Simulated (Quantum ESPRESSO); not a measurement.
## Input and output of a self-consistent single point for SrMg₁₄Ni (Amm2, 16 atoms in the cell) (Quantum ESPRESSO)

Method of the run: LDA (PZ), GBRV 1.5 ultrasoft (LDA) pseudopotentials (plane waves; Quantum ESPRESSO).

Input:

```fortran
&CONTROL
 calculation = 'scf'
 outdir = './out'
 pseudo_dir = './'
 tprnfor = .true.
 tstress = .true.
/
&SYSTEM
 ibrav = 0
 nat = 16
 ntyp = 3
 ecutwfc = 50
 ecutrho = 400
 occupations = 'smearing'
 smearing = 'marzari-vanderbilt'
 degauss = 0.0036749
/
&ELECTRONS
 conv_thr = 1.0d-9
/
ATOMIC_SPECIES
Sr    87.6200  sr_lda_v1.uspp.F.UPF
Mg    24.3050  mg_lda_v1.4.uspp.F.UPF
Ni    58.6934  ni_lda_v1.4.uspp.F.UPF
CELL_PARAMETERS {angstrom}
  10.617416000     0.000000000     0.000000000
   0.000000000     3.183244000     5.900957000
   0.000000000    -3.183244000     5.900957000
ATOMIC_POSITIONS {crystal}
Sr    0.500000000    0.688310000    0.688310000
Mg    0.000000000    0.171350000    0.171350000
Mg    0.000000000    0.665410000    0.665410000
Mg    0.500000000    0.178960000    0.707700000
Mg    0.500000000    0.707700000    0.178960000
Mg    0.000000000    0.173250000    0.664090000
Mg    0.000000000    0.664090000    0.173250000
Mg    0.245420000    0.321280000    0.833360000
Mg    0.754580000    0.833360000    0.321280000
Mg    0.754580000    0.321280000    0.833360000
Mg    0.245420000    0.833360000    0.321280000
Mg    0.290120000    0.312950000    0.312950000
Mg    0.709880000    0.312950000    0.312950000
Mg    0.230480000    0.834820000    0.834820000
Mg    0.769520000    0.834820000    0.834820000
Ni    0.500000000    0.146100000    0.146100000
K_POINTS {automatic}
2 3 3  0 0 0
```

The program printed (abridged):

```
     Message from routine setup:
     using ibrav=0 with symmetry is DISCOURAGED, use correct ibrav instead
     G-vector sticks info
     --------------------
     sticks:   dense  smooth     PW     G-vecs:    dense   smooth      PW
     Sum        8087    4051   1121               363799   128683   18767

     bravais-lattice index     =            0
     lattice parameter (alat)  =      20.0640  a.u.
     unit-cell volume          =    2691.7691 (a.u.)^3
     number of atoms/cell      =           16
     number of atomic types    =            3
     number of electrons       =       168.00
     number of Kohn-Sham states=          101
     kinetic-energy cutoff     =      50.0000  Ry
     charge density cutoff     =     400.0000  Ry
     scf convergence threshold =      1.0E-09
     mixing beta               =       0.7000
     number of iterations used =            8  plain     mixing
     Exchange-correlation=  SLA  PZ   NOGX NOGC
                           (   1   1   0   0   0   0   0)

     crystal axes: (cart. coord. in units of alat)
               a(1) = (   1.000000   0.000000   0.000000 )
               a(2) = (   0.000000   0.299813   0.555781 )
               a(3) = (   0.000000  -0.299813   0.555781 )

     reciprocal axes: (cart. coord. in units 2 pi/alat)
               b(1) = (  1.000000  0.000000 -0.000000 )
               b(2) = ( -0.000000  1.667704  0.899635 )
               b(3) = (  0.000000 -1.667704  0.899635 )

     ./sr_lda_v1.uspp.F.UPF
     Pseudo is Ultrasoft + core correction, Zval = 10.0
     Using radial grid of  883 points,  6 beta functions with:
     Q(r) pseudized with  6 coefficients,  rinner =    1.400   1.400   1.400
                                                       1.400   1.400

     ./mg_lda_v1.4.uspp.F.UPF
     Pseudo is Ultrasoft, Zval = 10.0
     Using radial grid of  821 points,  7 beta functions with:
   [... lines left out ...]
        15        Mg     tau(  15) = (   0.7695200   0.0000000   0.9279540  )
        16        Ni     tau(  16) = (   0.5000000   0.0000000   0.1623992  )

     number of k points=     8  Marzari-Vanderbilt smearing, width (Ry)=  0.0037
                       cart. coord. in units 2pi/alat
        k(    1) = (   0.0000000   0.0000000   0.0000000), wk =   0.1111111
        k(    2) = (   0.0000000  -0.5559013   0.2998784), wk =   0.4444444
        k(    3) = (   0.0000000   0.0000000   0.5997567), wk =   0.2222222
        k(    4) = (   0.0000000   1.1118025  -0.0000000), wk =   0.2222222
        k(    5) = (  -0.5000000   0.0000000   0.0000000), wk =   0.1111111
        k(    6) = (  -0.5000000  -0.5559013   0.2998784), wk =   0.4444444
        k(    7) = (  -0.5000000   0.0000000   0.5997567), wk =   0.2222222
        k(    8) = (  -0.5000000   1.1118025  -0.0000000), wk =   0.2222222

     Dense  grid:   363799 G-vectors     FFT dimensions: ( 128,  81,  81)

     Smooth grid:   128683 G-vectors     FFT dimensions: (  96,  60,  60)

     Initial potential from superposition of free atoms

     starting charge     161.7701, renormalised to     168.0000

     negative rho (up, down):  6.634E-02 0.000E+00
     Self-consistent Calculation

     iteration #  1     ecut=    50.00 Ry     beta= 0.70
     Davidson diagonalization with overlap
     ethr =  1.00E-02,  avg # of iterations =  6.1

     negative rho (up, down):  6.313E-02 0.000E+00

     total energy              =   -2151.26958395 Ry
     estimated scf accuracy    <      20.34678101 Ry

     iteration #  2     ecut=    50.00 Ry     beta= 0.70
     Davidson diagonalization with overlap
     ethr =  1.00E-02,  avg # of iterations =  8.1

     negative rho (up, down):  5.857E-02 0.000E+00

     total energy              =   -2135.89302053 Ry
     estimated scf accuracy    <     370.14254841 Ry

     iteration #  3     ecut=    50.00 Ry     beta= 0.70
     Davidson diagonalization with overlap
     ethr =  1.00E-02,  avg # of iterations =  7.0

     negative rho (up, down):  6.154E-02 0.000E+00

     total energy              =   -2161.99267312 Ry
     estimated scf accuracy    <      13.71216322 Ry

   [... 13 blocks of this kind left out ...]

     iteration # 17     ecut=    50.00 Ry     beta= 0.70
     Davidson diagonalization with overlap
     ethr =  4.76E-10,  avg # of iterations =  2.0

     negative rho (up, down):  6.540E-02 0.000E+00

     total energy              =   -2164.14241885 Ry
     estimated scf accuracy    <       0.00000002 Ry

     iteration # 18     ecut=    50.00 Ry     beta= 0.70
     Davidson diagonalization with overlap
     ethr =  1.31E-11,  avg # of iterations =  4.5

     negative rho (up, down):  6.540E-02 0.000E+00
     End of self-consistent calculation

          k = 0.0000 0.0000 0.0000 ( 16117 PWs)   bands (ev):

   -96.3995 -70.4241 -70.4241 -70.3403 -70.3230 -70.3219 -70.2554 -70.2553
   -70.2541 -70.2541 -70.2535 -70.2302 -70.2302 -70.0882 -70.0868 -57.2484
   -57.2478 -57.2405 -37.8660 -37.8660 -37.8544 -37.8544 -37.8401 -37.8401
   -37.7789 -37.7732 -37.7708 -37.7665 -37.7581 -37.7562 -37.7507 -37.7494
   -37.7476 -37.7025 -37.7015 -37.6933 -37.6920 -37.6904 -37.6899 -37.6873
   -37.6871 -37.6864 -37.6850 -37.6810 -37.6801 -37.6793 -37.6758 -37.6755
   -37.6711 -37.6709 -37.6597 -37.6596 -37.6595 -37.6594 -37.5432 -37.5290
   -37.5250 -37.5232 -37.5109 -37.5020 -30.0922 -12.2552 -12.2527 -12.1538
    -1.2906   0.0614   0.1148   2.6699   2.9673   3.0149   3.2782   3.4526
     3.5308   3.5963   3.6529   3.6751   3.8243   3.8577   3.9663   4.0292
     4.3187   4.3884   4.3989   4.4211   4.5410   4.6043   4.8631   4.9127
     5.1274   5.2091   5.3713   6.0395   7.0050   7.6978   7.9915   8.0076
     8.0091   8.2167   8.3624   8.5211   8.5916

          k = 0.0000-0.5559 0.2999 ( 16076 PWs)   bands (ev):

   -96.3995 -70.4241 -70.4241 -70.3403 -70.3228 -70.3222 -70.2551 -70.2550
   -70.2544 -70.2544 -70.2535 -70.2302 -70.2302 -70.0881 -70.0869 -57.2484
   -57.2478 -57.2405 -37.8660 -37.8660 -37.8542 -37.8542 -37.8401 -37.8400
   -37.7789 -37.7718 -37.7699 -37.7631 -37.7576 -37.7567 -37.7544 -37.7497
   -37.7485 -37.6994 -37.6978 -37.6927 -37.6915 -37.6910 -37.6904 -37.6893
   -37.6891 -37.6862 -37.6850 -37.6823 -37.6793 -37.6789 -37.6773 -37.6769
   -37.6711 -37.6709 -37.6601 -37.6600 -37.6597 -37.6595 -37.5407 -37.5307
   -37.5248 -37.5234 -37.5100 -37.5037 -30.0921 -12.2551 -12.2538 -12.1578
    -0.7537   0.5562   0.6145   0.8735   1.9617   2.0583   2.1373   2.4948
     3.1480   3.3534   3.3848   3.6522   3.8614   4.0236   4.0774   4.2341
     4.3004   4.4703   4.7433   4.9974   5.5125   5.6894   5.9596   6.1094
     6.1351   6.5159   6.8130   6.8551   6.8577   7.4006   7.4910   7.5684
     7.9992   8.0505   8.3547   8.6851   8.7483

   [... 6 blocks of this kind left out ...]

     the Fermi energy is     5.1811 ev

   [... lines left out ...]
!    total energy              =   -2164.14241886 Ry
   [... lines left out ...]
     atom    5 type  2   force =     0.00000000    0.00456556    0.00793677
     atom    6 type  2   force =     0.00000000    0.00147070    0.00277628
     atom    7 type  2   force =     0.00000000   -0.00147070    0.00277628
     atom    8 type  2   force =     0.00234390    0.00062678    0.00096454
     atom    9 type  2   force =    -0.00234390   -0.00062678    0.00096454
     atom   10 type  2   force =    -0.00234390    0.00062678    0.00096454
     atom   11 type  2   force =     0.00234390   -0.00062678    0.00096454
     atom   12 type  2   force =     0.00749338    0.00000000   -0.00505548
     atom   13 type  2   force =    -0.00749338    0.00000000   -0.00505548
     atom   14 type  2   force =     0.00165233    0.00000000    0.00030310
     atom   15 type  2   force =    -0.00165233    0.00000000    0.00030310
     atom   16 type  3   force =     0.00000000    0.00000000   -0.00875231

     Total force =     0.022021     Total SCF correction =     0.000054

     negative rho (up, down):  6.540E-02 0.000E+00
          total   stress  (Ry/bohr**3)                   (kbar)     P=      -40.95
  -0.00028445   0.00000000   0.00000000          -41.84        0.00        0.00
   0.00000000  -0.00037656   0.00000000            0.00      -55.39        0.00
   0.00000000   0.00000000  -0.00017406            0.00        0.00      -25.61

   JOB DONE.
```

The run converged in 18 iterations.

The starting cell comes from a database of computed structures (which also holds hypothetical and non-ambient phases and stackings), without a prior relaxation at this level. Its lattice was rescaled by a random factor within 2.5 % of one. Spin polarisation is off. With a pressure of about -4 GPa the cell is away from its equilibrium volume at this level.

Cost on one core of a shared machine: roughly 20 min.
